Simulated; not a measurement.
A structure of PbZrO3/SrSnO3 cubic perovskite (001) superlattice Pb5Sn4Sr3Zr4O24 on KTaO3, with like interfaces (PbZrO3 and SrSnO3 held in this type, which need not be the stable form; untilted and non-polar, as the cell's symmetry holds it, where a distortion can lie lower) off equilibrium:

```xyz
40
Lattice="4.0246 0.0000 0.0000 0.0000 4.0246 0.0000 0.0000 0.0000 33.9709" Properties=species:S:1:pos:R:3 pbc="T T T"
Pb     0.0000     0.0000     0.0000
O      2.0123     2.0123     0.0000
Zr     2.0123     2.0123     2.1566
O      2.0123     0.0000     2.1566
O      0.0000     2.0123     2.1566
Pb     0.0000     0.0000     4.3132
O      2.0123     2.0123     4.3132
Zr     2.0123     2.0123     6.4698
O      2.0123     0.0000     6.4698
O      0.0000     2.0123     6.4698
Pb     0.0000     0.0000     8.6264
O      2.0123     2.0123     8.6264
Zr     2.0123     2.0123    10.7830
O      2.0123     0.0000    10.7830
O      0.0000     2.0123    10.7830
Pb     0.0000     0.0000    12.9396
O      2.0123     2.0123    12.9396
Zr     2.0123     2.0123    15.0962
O      2.0123     0.0000    15.0962
O      0.0000     2.0123    15.0962
Pb     0.0000     0.0000    17.2528
O      2.0123     2.0123    17.2528
Sn     2.0123     2.0123    19.3712
O      2.0123     0.0000    19.3712
O      0.0000     2.0123    19.3712
Sr     0.0000     0.0000    21.4515
O      2.0123     2.0123    21.4515
Sn     2.0123     2.0123    23.5316
O      2.0123     0.0000    23.5316
O      0.0000     2.0123    23.5316
Sr     0.0000     0.0000    25.6119
O      2.0123     2.0123    25.6119
Sn     2.0123     2.0123    27.6921
O      2.0123     0.0000    27.6921
O      0.0000     2.0123    27.6921
Sr     0.0000     0.0000    29.7723
O      2.0123     2.0123    29.7723
Sn     2.0123     2.0123    31.8525
O      2.0123     0.0000    31.8525
O      0.0000     2.0123    31.8525
```

All values below come from PBE (plane waves to 420 eV, PAW). Scalar-relativistic, without spin–orbit coupling. Its k-point mesh 6×6×1, Fermi–Dirac width 0.01 eV.

Problem. What forces act on the atoms (eV/Å, in the order given), and what is the pressure?

Solution. 
```tsv
atom	Fx	Fy	Fz
Pb1	0.000	0.000	-0.066
O2	0.000	0.000	-0.185
Zr3	0.000	0.000	0.018
O4	0.000	0.000	0.042
O5	0.000	0.000	0.042
Pb6	0.000	0.000	-0.024
O7	0.000	0.000	-0.064
Zr8	0.000	0.000	0.005
O9	0.000	0.000	0.002
O10	0.000	0.000	0.002
Pb11	0.000	0.000	0.000
O12	0.000	0.000	0.000
Zr13	0.000	0.000	-0.005
O14	0.000	0.000	-0.002
O15	0.000	0.000	-0.002
Pb16	0.000	0.000	0.024
O17	0.000	0.000	0.064
Zr18	0.000	0.000	-0.018
O19	0.000	0.000	-0.042
O20	0.000	0.000	-0.042
Pb21	0.000	0.000	0.066
O22	0.000	0.000	0.185
Sn23	0.000	0.000	-0.577
O24	0.000	0.000	0.156
O25	0.000	0.000	0.156
Sr26	0.000	0.000	-0.027
O27	0.000	0.000	-0.004
Sn28	0.000	0.000	0.004
O29	0.000	0.000	-0.002
O30	0.000	0.000	-0.002
Sr31	0.000	0.000	0.000
O32	0.000	0.000	0.000
Sn33	0.000	0.000	-0.004
O34	0.000	0.000	0.002
O35	0.000	0.000	0.002
Sr36	0.000	0.000	0.027
O37	0.000	0.000	0.004
Sn38	0.000	0.000	0.577
O39	0.000	0.000	-0.156
O40	0.000	0.000	-0.156
```

Pressure: 7.13 GPa.
